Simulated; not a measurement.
```xyz
30
Lattice="3.4008 0.0000 0.0000 -1.7004 2.9452 0.0000 0.0000 0.0000 39.8861" Properties=species:S:1:pos:R:3 pbc="T T T"
B      0.0000     0.0000    -0.1379
P      0.0000     0.0000     1.8214
B      0.0000     1.9635     2.4510
P      0.0000     1.9635     4.4228
B      1.7004     0.9817     5.0514
P      1.7004     0.9817     7.0235
B      0.0000     0.0000     7.6521
P      0.0000     0.0000     9.6242
B      0.0000     1.9635    10.2528
P      0.0000     1.9635    12.2249
B      1.7004     0.9817    12.8535
P      1.7004     0.9817    14.8255
B      0.0000     0.0000    15.4541
P      0.0000     0.0000    17.4262
B      0.0000     1.9635    18.0548
P      0.0000     1.9635    20.0268
B      1.7004     0.9817    20.6554
P      1.7004     0.9817    22.6275
B      0.0000     0.0000    23.2560
P      0.0000     0.0000    25.2295
B      0.0000     1.9635    25.8462
As     0.0000     1.9635    27.9416
B      1.7004     0.9817    28.6347
As     1.7004     0.9817    30.7175
B      0.0000     0.0000    31.4112
As     0.0000     0.0000    33.4937
B      0.0000     1.9635    34.1875
As     0.0000     1.9635    36.2697
B      1.7004     0.9817    36.9636
As     1.7004     0.9817    39.0439
```

Values marked by level come from PBE (plane waves to 420 eV, PAW); HSE06 (plane waves to 420 eV, PAW). Geometries and values that name no level are of the first. Spin–orbit coupling is left out; PBE gaps are too small against experiment. Its k-point mesh 9×9×1, Fermi–Dirac width 0.01 eV. HSE06 ran on meshes of its own (9×9×3); its edges and gaps are taken over the mesh and over extra points off it, mostly where PBE has its edges.

### Question
This cell holds two materials in layers. Name them, and give its gap and band alignment.

### Answer
A (111) superlattice of 10 double layers of BP and 5 of BAs (both in the zinc blende type), in-plane lattice that of BAs; the cell holds B15P10As5. Offsets are the edge of BAs less that of BP.
strain of bulk BP held on this lattice, in plane and along the normal: +5.74 %, then -0.95 %
PBE gap of the superlattice over the mesh and listed points off it: 0.88 eV
slope of the mean potential energy in BP: -0.5 MV/cm × e
slope of the mean potential energy in BAs: +0.7 MV/cm × e
valence offset, BAs less BP (PBE): +0.30 eV
conduction offset, BAs less BP (PBE): +0.45 eV
alignment (PBE): type II (staggered)
valence offset, BAs less BP (HSE06 edges on the PBE line-up): +0.35 eV
conduction offset, BAs less BP (HSE06 edges on the PBE line-up): +0.41 eV
alignment (HSE06 edges on the PBE line-up): type II (staggered)
